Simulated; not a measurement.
GaN under load (space group P6_3mc), PBEsol with spin-orbit coupling, rigid bands. Condition of this run: uniaxial stress zz = -1 GPa (compression positive) (the target of the relaxation). Band gap 1.85 eV, N_c = 1.88e18 cm⁻³ and N_v = 8.25e19 cm⁻³ at 300 K, conductivity masses along z (a = (3.18, 0.00, 0.00) Å; b = (-1.59, 2.75, 0.00) Å; c = (0.00, 0.00, 5.20) Å) of 0.165 mₑ (electrons) and 1.88 mₑ (holes). Take k_BT = 0.02585 eV.

What built-in voltage has an abrupt junction with N_A = 1e16 and N_D = 1e17 cm⁻³, all dopants ionised?

V_bi = E_g/e − (k_BT/e) ln(N_c N_v/(N_A N_D)) = 1.85 − 0.02585 × 11.95 = 1.54 V, for the computed gap.

Find the intrinsic carrier density and the intrinsic Fermi level.

n_i = √(N_c N_v) exp(−E_g/2k_BT) = 1.25e19 × exp(−35.78) = 3.6e3 cm⁻³. The level lies (k_BT/2) ln(N_v/N_c) = 49 meV from mid-gap (positive towards the conduction band). Each 0.1 eV added to the gap lowers n_i by a factor of 6.9.

What thermal injection velocity √(2k_BT/πm) limits a ballistic channel along the direction named?

1.32e7 cm/s for electrons and 3.92e6 cm/s for holes, a ratio of √(m_h/m_e) = 3.38, for dilute carriers.

Rigid bands with the computed gap; masses take one relaxation time for all states.
